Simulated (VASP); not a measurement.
# PbSe: transverse stress against strain

PbSe (rock salt, Fm-3m, 28.371 Å³/atom and stress up to 0.09 GPa in the relaxed cell, cube axes along x, y and z) under an equal strain ε along x and y, with z held. PBEsol in VASP (plane waves, PAW), 480 eV, 10×10×10 Γ-centred mesh, Gaussian smearing 0.05 eV; ions are relaxed, or left where forces stay under 0.02 eV/Å, within the symmetry of each cell. Stress is positive for a compressed cell.

Here s stands for strain and y for stress zz.

```
strain (%)  stress zz (GPa)
----------  ---------------
-3.00                     ?
-1.50                  0.43
-1.00                  0.32
-0.50                  0.21
0.00                   0.09
0.50                  -0.02
1.00                  -0.14
1.50                  -0.25
```

Q: Fit y against s with a straight line, and predict the withheld value at s = -3.00.

A: Means: s 0, y 0.091. About the means, the sum of products is -1.5950 and the sum of squares of s is 7.0000; the slope is their ratio. Least squares gives y = 0.091 - 0.2279·s. Residuals (row less fit): -0.003, 0.001, 0.005, -0.001, 0.003, -0.003, 0.001; standard error 0.003 (degrees of freedom: 5). The slope gives the elastic constant 2C12 = 22.8 ± 0.1 GPa (± standard error of the fit, which holds the terms cut off). At the withheld row, y = 0.091 - 0.2279 × (-3.0) = 0.775 GPa. The calculation gives 0.76 GPa, 0.015 GPa below the prediction (1.5 % of the range of y in the table). The row lies outside the fitted rows, so this is an extrapolation. The scatter of the fitted rows lies at the last printed digit.

Spin-orbit coupling is left out, which can shift these values for the heavy elements here. Rows are the converged runs of the series near zero and its far end, less any whose ions stayed unrelaxed beside relaxed ones; series whose fitted rows scatter by over a few per cent of the range, as at a crossing or softening among them, aren't shown in this form. Most that stay on the fit to the last digits aren't either.
